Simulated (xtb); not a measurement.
xtb 6.7.1, GFN2-xTB: Hf(Cl)(NEt2)3 (CC[N](CC)[Hf]([Cl])([N](CC)CC)[N](CC)CC), 47 atoms. The geometry is a generated start, not checked to be a minimum at this level.

| Quantity | Value |
|---|---|
| run flags | --grad |
| method | GFN2-xTB |
| --acc | 1 (default) |
| --etemp (K) | 300 (default) |
| basis functions | 110 |
| valence electrons | 104 |

Charge 0 and multiplicity 1 are set for this test and not shown to be the ground state.

One run each on 1 thread. Values of broydamp tried: 0.02, 0.05, 0.1, 0.2, 0.4 (default), 0.6, 0.8, 1.

Q: Predict the course of the SCC iterations along this series.

A: Fewest SCC iterations, within one of each other: 0.2 with 20, 0.4 (default) with 19, 0.6 with 20. The count rises to 31 at 0.02. All converge to one solution.

```
broydamp       SCC iterations            end
-------------  --------------  -------------
0.02                       31  same solution
0.05                       26  same solution
0.1                        21  same solution
0.2                        20  same solution
0.4 (default)              19  same solution
0.6                        20  same solution
0.8                        23  same solution
1                          24  same solution
```
